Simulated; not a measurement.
CuGaSe2: stress against strain

CuGaSe2 (chalcopyrite, I-42d, 22.644 Å³/atom and stress up to 0.01 GPa in the relaxed cell, c along z) under a strain ε along a (axis x), the other axes held. PBE in a plane-wave DFT program (PAW, default set), 420 eV, 8×8×8 Γ-centred mesh, Fermi-Dirac smearing 0.05 eV; ions are relaxed, or left where forces stay under 0.02 eV/Å, within the symmetry of each cell. Stress is positive for a compressed cell.

Here s stands for strain and y for stress xx.

```csv
strain (%),stress xx (GPa)
-1.50,1.30
-0.75,0.64
0.00,0.00
0.75,-0.63
1.50,-1.24
3.00,?
```

Fit y of the 5 rows that show it with a straight line. Means: s 0, y 0.014. About the means, the sum of products is -4.7625 and the sum of squares of s is 5.6250; the slope is their ratio. Least squares gives y = 0.014 - 0.8467·s. Residuals (row less fit): 0.016, -0.009, -0.014, -0.009, 0.016; standard error 0.017 (degrees of freedom: 3). The slope gives the elastic constant C11 = 84.7 ± 0.7 GPa (± standard error of the fit, which holds the terms cut off).

Q: What does the fit predict for y at s = 3.00, and how far is the calculated value from it?

A: y = 0.014 - 0.8467 × 3.00 = -2.526 GPa. The calculation gives -2.42 GPa, 0.106 GPa above the prediction (2.8 % of the range of y in the table). The row lies outside the fitted rows, so this is an extrapolation. From the scatter of the fitted rows alone, a prediction at this place has a standard error of 0.028 GPa, so the miss is 3.8 times that.

A polynomial of degree 2 through the 8 other runs of the series gives -2.42 there, so most of the miss is curvature that the fit leaves out. This level leaves no gap over 0.05 eV at strain -0.75, 0.00, 0.75 %. Rows are the converged runs of the series near zero and its far end; series whose fitted rows scatter by over a few per cent of the range, as at a crossing or softening among them, aren't shown in this form, nor equations of state whose B0' disagrees with the runs' pressures. Most that stay on the fit to the last digits aren't either.
